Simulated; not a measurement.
The slab is C(111) 1x1 surface, 12 top atoms, 3 bilayers, bottom bilayer H-capped and fixed, every top atom capped by H; cell 7.5 x 8.7 Å; about 5 Å thick over the host's atoms, 36 atoms held. Method: PBE-D3(BJ) (plane waves to 420 eV, PAW). k mesh 2 x 1 x 1. The slab states were run without spin polarisation. Slab thickness, cell and mesh are as stated and are not converged limits. Energies are static: no zero-point or thermal part. Each state was relaxed from one prepared geometry.

One SiH4 a cell is brought to C(111):H. Relaxed result near the molecule:

| atom | x (Å) | y (Å) | z (Å) |
|---|---|---|---|
| H(15) | 1.258 | 2.176 | 7.819 |
| H(30) | -0.002 | 4.352 | 7.818 |
| H(31) | 1.257 | 6.534 | 7.817 |
| H(62) | 2.518 | 4.351 | 7.816 |
| H(63) | 3.772 | 6.531 | 7.818 |
| H(95) | -1.257 | 6.531 | 7.819 |
| Si(a0) | 1.618 | 5.001 | 10.673 |
| H(a1) | 1.531 | 3.593 | 10.187 |
| H(a2) | 1.665 | 5.012 | 12.166 |
| H(a3) | 2.853 | 5.638 | 10.131 |
| H(a4) | 0.422 | 5.761 | 10.207 |

Problem. What is the adsorption energy against the free SiH4 and the slab before, and how much of it is dispersion?

Solution. -0.19 eV (negative: bound); the D3 term gives -0.21 eV of it. Its closest contacts to the rest of the cell: H(a3)...H(63) 2.64 Å, H(a4)...H(31) 2.65 Å, H(a3)...H(62) 2.67 Å.
